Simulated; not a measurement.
Data:

```
CELL_PARAMETERS angstrom
      3.93642     0.00000     0.00000
      0.00000     3.93642     0.00000
      0.00000     0.00000     3.81832
ATOMIC_POSITIONS crystal
  Sr 0.00000 0.00000 0.00000
  Ti 0.50000 0.50000 0.50000
  O  0.50000 0.00000 0.50000
  O  0.00000 0.50000 0.50000
  O  0.50000 0.50000 0.00000
```

No spin polarisation.

The values are results of PBE (plane waves to 420 eV, PAW, spin-orbit coupling left out), not measurements. k-mesh 8×8×8 (Γ-centred); smearing 0.05 eV (Fermi–Dirac).

Task: Predict the pressure, band gap and gap character.

Result: 
* **Pressure (mean of the normal stresses, compression positive)**: 5.82 GPa
* **Band gap**: 1.85 eV
* **Gap character**: indirect, A → Γ

The cells carry an imposed strain or load. Stability against distortions was not tested. The final runs are not spin-polarised. The cell was made from SrTiO₃ in the cubic perovskite structure (space group Pm-3m, No. 221) by this change: uniaxial strain ε_zz = −3.00 %. Many cubic perovskites are stable only at high temperature; tilts and polar distortions were not tested.

The program is a code for electronic structure.
